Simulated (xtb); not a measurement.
xtb 6.7.1, GFN2-xTB: Nb(NtBu)(OiPr)(NMe2)2 (CC(C)[O][Nb](=[N]C(C)(C)C)([N](C)C)[N](C)C), 44 atoms. The geometry is a generated start, not checked to be a minimum at this level.

```
Item                       Value
-----------------  -------------
run flags                 --grad
method                  GFN2-xTB
--acc                1 (default)
--etemp (K)        300 (default)
basis functions               98
valence electrons             98
```

Charge 0 and multiplicity 1 are set for this test and not shown to be the ground state.

One run each on 1 thread. Values of broydamp tried: 0.02, 0.05, 0.1, 0.2, 0.4 (default), 0.6, 0.8, 1.

Problem. Predict the course of the SCC iterations along this series.

Solution. Fewest SCC iterations: 0.1 with 18. The count rises to 54 at 1. All converge to one solution.

```csv
broydamp,SCC iterations,end
0.02,37,same solution
0.05,33,same solution
0.1,18,same solution
0.2,23,same solution
0.4 (default),33,same solution
0.6,40,same solution
0.8,43,same solution
1,54,same solution
```
